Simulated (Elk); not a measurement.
A self-consistent single point of ZnSe (R3m, 2 atoms in the cell) with Elk.

Method: LDA (PW92), all-electron FP-LAPW, Elk's shipped species files, APW+lo basis with extra local orbitals run with Elk.

```xyz
2
Lattice="0.0000 2.8208 2.8208 2.8208 0.0000 2.8208 2.8208 2.8208 0.0000" Properties=species:S:1:pos:R:3 pbc="T T T"
Zn     0.0289     0.0289     0.0289
Se     1.4104     1.4104     1.4104
```

Reference input (self-consistent single point, DFT, LDA (PW92), all-electron FP-LAPW, Elk's shipped species files, APW+lo basis with extra local orbitals): xctype = 3; rgkmax = 8; stype = 3; swidth = 0.000367493 Ha; ngridk = 3 3 3; tforce = true; gmaxvr = 18 1/bohr; lmaxapw = 10; lmaxo = 8; nxlo = 2; lorbcnd = true; lradstp = 2. This run's input differs from it in these lines:

```diff
@@ -33,4 +33,4 @@
 
-rmtscf
-  0.88
+rmtall
+  1.6
```

Output, abridged:

```
│ Self-consistent loop started │
│ Loop number : 1 │
 total energy                :     -4279.59569674
│ Loop number : 2 │
 total energy                :     -4279.25798548
RMS change in Kohn-Sham potential (target) :    1.027935225     (  0.1000000000E-05)
Absolute change in total energy (target)   :   0.3377112554     (  0.1000000000E-03)
│ Loop number : 3 │
 total energy                :     -4273.15568401
RMS change in Kohn-Sham potential (target) :   0.9599013629     (  0.1000000000E-05)
Absolute change in total energy (target)   :    6.186729284     (  0.1000000000E-03)
│ Loop number : 4 │
   [... lines left out ...]
Absolute change in total energy (target)   :    12.67551381     (  0.1000000000E-03)
│ Loop number : 198 │
 total energy                :     -4185.30265905
RMS change in Kohn-Sham potential (target) :   0.6776313878     (  0.1000000000E-05)
Absolute change in total energy (target)   :    68.37163394     (  0.1000000000E-03)
│ Loop number : 199 │
 total energy                :     -4259.48535679
RMS change in Kohn-Sham potential (target) :   0.5252335407     (  0.1000000000E-05)
Absolute change in total energy (target)   :    57.08978925     (  0.1000000000E-03)
│ Loop number : 200 │
Reached self-consistent loops maximum

Energies :
 Fermi                       :     0.231116844763
 total energy                :     -4186.63558804

Density of states at Fermi energy :   0.2719808307E-06
 (states/Hartree/unit cell)

Estimated indirect band gap :   0.2590409640E-01
 from k-point      1 to k-point      1
Estimated direct band gap   :   0.2590409640E-01
   [... lines left out ...]
 total in muffin-tins        :    56.46676004
 total calculated charge     :    63.97700668
 total charge                :    64.00000000
 error                       :   0.2299331774E-01

│ Self-consistent loop stopped │

Forces :
 species :    1 (Zn)
  atom :    1
   Hellmann-Feynman          :    -0.02937393   -0.02937393   -0.02937393
   IBS                       :    -0.00855686   -0.00855686   -0.00855686
   total force               :    -0.03793079   -0.03793079   -0.03793079
   total magnitude           :     0.06569805
 species :    2 (Se)
  atom :    1
   Hellmann-Feynman          :     0.03025782    0.03025782    0.03025782
   IBS                       :     0.00767297    0.00767297    0.00767297
   total force               :     0.03793079    0.03793079    0.03793079
   total magnitude           :     0.06569805
```

The run ended unconverged after 200 iterations. 

The starting cell has typed, rounded lattice constants, without a prior relaxation at this level. Its lattice was rescaled by up to half a per cent. One atom was moved a little off its site on purpose. Values depend on the basis (sphere radii, cutoffs, local orbitals), which need not be converged.

Cost on one core of a shared machine: roughly 10 min.
